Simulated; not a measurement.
PBE against r2SCAN: VBiO4, pressure 0.9 GPa

Base system: VBiO$_{4}$ (space group I4_1/a, No. 88; a = 5.166 Å, c = 11.779 Å).

(Cell as relaxed with PBE.)

Levels (PAW, earlier PAW set): PBE (420 eV, without spin-orbit coupling); r2SCAN (500 eV, scalar-relativistic without spin-orbit coupling).

Each level relaxes its own structure.

```json
[
 {"base": "volume per atom", "PBE": "13.10 Å³", "r2SCAN": "12.70 Å³"},
 {"base": "lattice parameter a", "PBE": "5.166 Å", "r2SCAN": "5.121 Å"},
 {"base": "band gap", "PBE": "2.26 eV", "r2SCAN": "2.48 eV"}
]
```

Perturbation: a hydrostatic pressure of 0.9 GPa.

```
quantity                 PBE  r2SCAN
-------------------  -------  ------
smallest direct gap  2.27 eV     ___
band gap             2.23 eV     ___
lattice parameter a  5.156 Å     ___
```

**Question.** Predict the r2SCAN column.

**Answer.** 
- smallest direct gap, r2SCAN: 2.52 eV
- band gap, r2SCAN: 2.46 eV
- lattice parameter a, r2SCAN: 5.112 Å

PBE's smallest direct gap lies 0.25 eV below r2SCAN's; PBE's band gap lies 0.222 eV below r2SCAN's; PBE's lattice parameter a lies 0.044 Å above r2SCAN's (0.9 %). Neither level is exact; r2SCAN is the comparison here, not a measurement.

Spin-orbit coupling, missing from the scalar runs, can matter with Bi. Load acts through the strain it causes; cell and atoms are relaxed under it. Stability against distortions was not tested. Starting moments died away, wholly or in part, for the base; another magnetic solution may exist. All final runs are without spin polarisation.
